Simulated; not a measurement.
Structures of equal composition on the (100) surface of rock-salt TiN: Mg on all Ti sites of the second plane; Mg on all Ti sites of the top plane. The slabs share one bottom face, and each structure is named by its start. These are constructed structures in small cells; real faces may alloy, dewet or reconstruct in larger ones, and not all known structures of the face are among them. Slabs of about 13 Å with all that they carry, Fermi-Dirac smearing of 0.1 eV. Bottom of the slabs: a bare face, its two planes held. Relaxed from the named starts with such symmetry as they have, on meshes of like density; energies extrapolated to zero smearing; no spin-orbit coupling, no U. Spin-polarised runs, if any, are marked in brackets, and their order is one that fits the cell; the others ran without spin.

Host crystal: rock-salt TiN, a metal or without a clear band gap (PBE).

Level of theory: PBE (plane waves to 420 eV, PAW).

### Question
Order them by energy per 1x1 cell (lowest first) at the level PBE.

### Answer
Mg on all Ti sites of the top plane (0.000 eV), Mg on all Ti sites of the second plane (0.076 eV)
